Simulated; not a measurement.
## Energy of zinc-blende LiBr (model structure) less that of rock-salt LiBr, by level of theory

No measured value is used here.

```csv
level (code),value (meV/atom)
LDA,32
PBE,-26
PBEsol,…
PBE-D3(BJ),25
PBE-D4,4
rVV10,5
HSE06,…
```

Q: Complete the blanks.

A: 
- PBEsol, value (meV/atom): 17
- HSE06, value (meV/atom): -24

Each level is taken at its own relaxed cell. The program's density-functional and Hartree–Fock values are scalar-relativistic unless marked +SOC, with PAW data made under PBE.

A model structure was made by putting elements into a prototype or built by hand; it is no filed structure, need not be a known phase, and can be a saddle point held by its symmetry.
